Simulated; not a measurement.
Worked example: self-consistent single point of YCuO₂ (P1, 4 atoms in the cell) in the unnamed code.

Level of theory: LDA (PW92), PAW files made with PBE (plane waves; the unnamed code).

The change in words: atoms moved at random. Reference geometry:
```
CELL_PARAMETERS angstrom
      1.76533     1.01921     5.67273
     -1.76533     1.01921     5.67273
      0.00000    -2.03843     5.67273
ATOMIC_POSITIONS crystal
  Y  0.50000 0.50000 0.50000
  Cu 0.00000 0.00000 0.00000
  O  0.10644 0.10644 0.10644
  O  0.89356 0.89356 0.89356
```

Reference input (self-consistent single point, DFT, LDA (PW92), plane waves, PAW files made with PBE): basis.ecutwfc = 420 eV; kpoints.mp_grid.grid = 6 6 6; hamiltonian.xc = lda; hamiltonian.pseudopotentials = {kind: paw} (the program's default PAW files); scf.occupations.method = fixed. This run's input differs from it in these lines:

Unnamed-code input:
```diff
@@ -6,6 +6,6 @@
   atoms:
-    - { symbol: Y, position_ang: [0.000000, 0.000000, 8.509099] }
-    - { symbol: Cu, position_ang: [0.000000, 0.000000, 0.000000] }
-    - { symbol: O, position_ang: [0.000000, 0.000000, 1.811400] }
-    - { symbol: O, position_ang: [-0.000000, -0.000000, 15.206799] }
+    - { symbol: Y, position_ang: [-0.010472, 0.042850, 8.518460] }
+    - { symbol: Cu, position_ang: [-0.048051, 0.015942, -0.024018] }
+    - { symbol: O, position_ang: [0.037730, 0.006359, 1.824618] }
+    - { symbol: O, position_ang: [0.020792, -0.065150, 15.208240] }
 basis:
```

The program printed (abridged):

```
SCF iter   1: F=—  HF=-11416.664923 eV  |F-HF|=—  |Δ(HF+E_count)|=         —  Δρ=5.71e-2  dr2=1.50e0  ethr=3.10e-3  ⟨swp⟩=4.0  Hψ=9832  notcnv=0  defer=228
all-band conjugate gradients solve this SCF's bands
preconditioner: auto → Resta (q_TF=auto, 2.562 Å⁻¹)
SCF iter   2: F=—  HF=-11416.472689 eV  |F-HF|=—  |Δ(HF+E_count)|=   1.92e-1  Δρ=2.50e-2  dr2=4.20e-1  ethr=3.10e-3  ⟨swp⟩=2.8  Hψ=5612  notcnv=0  defer=280
   [... lines left out ...]
SCF iter   8: F=—  HF=-11416.388355 eV  |F-HF|=—  |Δ(HF+E_count)|=   4.11e-5  Δρ=1.07e-4  dr2=5.58e-6  ethr=5.03e-7  ⟨swp⟩=2.0  Hψ=4198  notcnv=0  defer=121
SCF iter   9: F=—  HF=-11416.388358 eV  |F-HF|=—  |Δ(HF+E_count)|=   3.52e-6  Δρ=9.16e-5  dr2=3.38e-6  ethr=1.33e-8  ⟨swp⟩=2.0  Hψ=4100  notcnv=0  defer=115
SCF iter  10: F=—  HF=-11416.388358 eV  |F-HF|=—  |Δ(HF+E_count)|=   4.01e-7  Δρ=1.36e-5  dr2=6.01e-8  ethr=2.38e-10  ⟨swp⟩=9.0  Hψ=14252  notcnv=0
SCF iter  11: F=-11416.388358 eV  HF=-11416.388358 eV  |F-HF|=2.91e-8  |Δ(HF+E_count)|=   2.99e-8  Δρ=1.20e-5  dr2=5.57e-8  ethr=1.43e-10  ⟨swp⟩=4.0  Hψ=8721  notcnv=0
SCF 1 converged in 11 iterations: F = -11416.388358 eV  dr2 = 5.57e-8
Free energy (F): -11416.388358 eV
Internal energy: -11416.388358 eV  (E = F + TS)
E sigma→0 (E₀):  -11416.388358 eV
Fermi energy:    8.014305 eV
--- Forces (eV/Å), atoms counted from 1 ---
  atom   1  Y      0.24031577    -0.57853342    -0.19676145
  atom   2  Cu     0.25141129    -0.12139051     0.77703019
  atom   3  O     -0.35437992     0.03783796    -0.66772197
  atom   4  O     -0.13735744     0.66210299     0.08746230
--- Stress (GPa, compression-positive) ---
       -5.028589      -0.168225       0.338912
       -0.168225      -3.512252       1.628194
        0.338912       1.628194      -8.666316
  P = ⅓ Tr σ = -5.7357 GPa (-57.357 kbar)
  The stress holds the Pulay correction. Without it, at fixed plane waves, as pw.x and ABINIT print it: P = -6.0880 GPa
```

The run converged in 11 iterations. Against the reference run the free energy goes up by 16.0 meV/atom, the pressure goes from -6.15 to -5.74 GPa, the largest force goes from 0.177 to 0.826 eV/Å and the gap on the mesh goes from 2.620 to 2.603 eV.

The starting cell comes from a database of computed structures (which also holds hypothetical and non-ambient phases and stackings), without a prior relaxation at this level. For this run, on top of that: atoms moved at random. With a pressure of about -6 GPa the cell is away from its equilibrium volume at this level. The unnamed code's pressure includes its estimate of the finite-basis (Pulay) stress.
